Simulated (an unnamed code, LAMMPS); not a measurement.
Crystalline Si sphere of radius 0.6 nm in amorphous Si, 1000 atoms

Cell 27.35 × 27.35 × 27.35 Å, Si1000, 1000 atoms. Prepared with modified Tersoff potential of Kumagai et al. (Si.tersoff.mod) in LAMMPS: the sphere held while the rest melts and cools at 10 K/ps, then all annealed 20 ps at 900 K and minimised. 

That structure was relaxed on with PBE, support functions at accuracy medium on the grid of 420 eV (unnamed code). Basis: localised support functions (accuracy medium) on a full density matrix. k-points: zone centre alone; occupations: Fermi-Dirac, 0.030 eV; spin polarisation not allowed. Spin-orbit coupling is left out.

Geometry partly relaxed: the largest remaining force component is 0.407 eV/Å.

What does DFT change in the classical structure?

The energy falls by 20.0 meV an atom over 12 steps; atoms move by 0.207 Å root mean square, 1.31 Å at most.
```json
[
 {"quantity": "3-fold atoms (%)", "classical minimum": "0.0", "after DFT steps": "0.8"},
 {"quantity": "4-fold atoms (%)", "classical minimum": "83.0", "after DFT steps": "90.3"},
 {"quantity": "5-fold atoms (%)", "classical minimum": "15.9", "after DFT steps": "8.6"},
 {"quantity": "6-fold atoms (%)", "classical minimum": "1.0", "after DFT steps": "0.3"},
 {"quantity": "7-fold atoms (%)", "classical minimum": "0.1", "after DFT steps": "0.0"},
 {"quantity": "spread of bond angles (°)", "classical minimum": "15.3", "after DFT steps": "13.8"},
 {"quantity": "energy over the crystal(s), each by its own level (eV/atom)", "classical minimum": "0.205", "after DFT steps": "0.199"}
]
```
